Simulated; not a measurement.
Start from GaN in the wurtzite structure (space group P6_3mc, No. 186; a = 3.1827 Å, c = 5.1857 Å).

Computed with PBEsol, without spin-orbit coupling, earlier PAW set.

Before the change:

* **Gap between the host's bands**: 1.88 eV

Perturbation: hole doping at 7.0×10^21 cm⁻³ (0.318 per cell), with a uniform compensating background at fixed cell and a 300 K Fermi–Dirac width.

**Question.** How does this affect the Fermi level from band edge and gap between the host's bands?

**Answer.** The Fermi level relative to the doped band's edge (positive inside the band; to 0.05 eV) amounts to +0.45 eV; the gap between the host's bands increases by 0.16 eV (1.88 eV → 2.04 eV).

Charged cell with a jellium background: band edges are those of the host's band count, energies are not comparable with the neutral cell, and many-body gap narrowing is missing. Whether these cells are dynamically stable was not tested.
